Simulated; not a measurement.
MgTe under load (space group P6_3mc), PBEsol with spin-orbit coupling, rigid bands run with an electronic-structure code. Condition of this run: hydrostatic pressure -2 GPa (the target of the relaxation). Band gap 1.86 eV, N_c = 1.66e18 cm⁻³ and N_v = 4.74e19 cm⁻³ at 300 K, conductivity masses along z (a = (4.66, 0.00, 0.00) Å; b = (-2.33, 4.03, 0.00) Å; c = (0.00, 0.00, 7.57) Å) of 0.157 mₑ (electrons) and 0.976 mₑ (holes). Take k_BT = 0.02585 eV.

Q: What thermal injection velocity √(2k_BT/πm) limits a ballistic channel along the direction named?

A: 1.36e7 cm/s for electrons and 5.45e6 cm/s for holes, a ratio of √(m_h/m_e) = 2.49, for dilute carriers.

Q: Find the intrinsic carrier density and the intrinsic Fermi level.

A: n_i = √(N_c N_v) exp(−E_g/2k_BT) = 8.87e18 × exp(−35.97) = 2.1e3 cm⁻³. The level lies (k_BT/2) ln(N_v/N_c) = 43 meV from mid-gap (positive towards the conduction band). Each 0.1 eV added to the gap lowers n_i by a factor of 6.9.

Q: A film of it is 8 nm thick, with its normal along the direction named. Estimate the confinement energies in an infinite well.

A: ħ²π²/(2m t²) = 0.376 eV·nm²/(m/mₑ × t²) gives 37.4 meV for electrons and 6.02 meV for holes, so the gap would widen to about 1.90 eV. Finite barriers and nonparabolic bands lower this, and with several valleys or bands the heaviest mass along the normal sets the lowest level, not this average.

Rigid bands with the computed gap; masses take one relaxation time for all states.
